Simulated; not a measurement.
Data:

```yaml
crystal:
  lattice:
    - [0.05350, 3.25448, 3.25448]
    - [3.25448, 0.05350, 3.25448]
    - [3.25448, 3.25448, 0.05350]
  atoms:
    - { symbol: Cd, position: [0.00168, 0.00168, 0.00168] }
    - { symbol: Te, position: [0.24832, 0.24832, 0.24832] }
```

All values below come from r2SCAN with spin-orbit coupling, rigid bands (plane waves, PAW). Condition of this run: biaxial stress in (111) of 1 GPa (compression positive) (the target of the relaxation). Geometry: cell and atoms relaxed with PBEsol, then loaded as said.

### Question
What conductivity effective mass (n e² τ/σ_xx) do dilute holes have along a cube axis x at 300 K?

### Answer
0.40 mₑ. The stress makes the mass anisotropic: holes are much heavier along [111] than in the (111) plane.

### Question
Predict the conductivity mass of dilute electrons along the same cube axis at 300 K.

### Answer
0.101 mₑ. Electrons are slightly lighter along [111] than in the (111) plane.

### Question
And the band gap?

### Answer
1.00 eV at this level; semilocal functionals usually fall short of the measured gap.

Rigid bands, one relaxation time for all states, no polarons. Geometry: cell and atoms relaxed with PBEsol.
